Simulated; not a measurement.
## zincblende GaAs (F-43m) under uniaxial stress along [001]

Cell and atoms are relaxed with r2SCAN to each stress (compression positive); bands and masses by r2SCAN with spin-orbit coupling, rigid bands (plane waves, PAW). Strains are changes of length against the unloaded cell.

```cif
data_AsGa
_chemical_formula_sum 'Ga1 As1'
_space_group_name_H-M_alt 'P 1'
_space_group_IT_number 1
_cell_length_a 4.00677
_cell_length_b 4.00677
_cell_length_c 4.00677
_cell_angle_alpha 60.000
_cell_angle_beta 60.000
_cell_angle_gamma 60.000
loop_
_space_group_symop_operation_xyz
  'x, y, z'
loop_
_atom_site_label
_atom_site_type_symbol
_atom_site_fract_x
_atom_site_fract_y
_atom_site_fract_z
_atom_site_occupancy
Ga1 Ga 0.00000 0.00000 0.00000 1
As1 As 0.25000 0.25000 0.25000 1
```

```tsv
stress (GPa)	strain [001] (%)	strain [100] (%)	gap (eV)	mₑ* [001]	mₑ* [100]	mₕ* [001]	mₕ* [100]
-2.00	2.22	-0.63	0.720	0.057	0.052	0.47	0.28
-1.00	1.12	-0.33	0.791	0.057	0.055	0.45	0.36
0	0	0	0.858	0.058	0.058	0.40	0.40
1.00	-1.16	0.36	0.859	0.058	0.060	0.29	0.40
2.00	-2.36	0.74	0.847	0.057	0.062	0.164	0.37
```

[001] is the direction of the load; [010] strains as [100]. Masses are conductivity masses at 300 K in electron masses.

From the two loads next to zero, find the Young modulus and the ratio of transverse to axial strain.

Between -1.00 and 1.00 GPa the strain along [001] changes by -2.28 % and that along [100] by 0.69 %. The modulus is 2.00/0.0228 = 88 GPa and the ratio of the strains 0.30 (r2SCAN, atoms relaxed). Along [001] C₁₁ = E(1 − ν)/((1 + ν)(1 − 2ν)) and C₁₂ = C₁₁ν/(1 − ν), which gives C₁₁ ≈ 119 GPa and C₁₂ ≈ 52 GPa.

How fast does the gap move on either side of zero load?

Under tension, (0.791 − 0.858) eV over -1.00 GPa = 67 meV/GPa, or about -6.0 eV per unit strain; under compression, (0.847 − 0.858) eV over 2.00 GPa = -6 meV/GPa, or about 0.5 eV per unit strain. The two slopes part by 73 meV/GPa; gaps are resolved to about 0.01 eV, which allows 15 meV/GPa, so they differ.

Take the carrier density and the relaxation time as fixed, so that ρ ∝ m*. What gauge factor (Δρ/ρ)/ε follows for current along [001] at the loads next to zero?

holes at 1.00 GPa: (0.29/0.40 − 1)/-0.0116 ≈ 24. These are means over a finite load; the small-strain gauge factor differs, most where the load has already emptied the upper valleys or bands. Carriers and loads whose mass moves by about 12 % or less (holes at -1.00 GPa are at this limit) aren't resolved and aren't listed. The change of shape, which adds a term of order 1 to 2, and that of the scattering between valleys or bands are left out.

Masses are those of dilute carriers in rigid bands with one relaxation time, without polarons. Third decimals of gaps are kept for the arithmetic. Every relaxation keeps the zincblende phase (space group I-4m2 under this load), so a transition, a distortion that breaks the symmetry or fracture can't show.
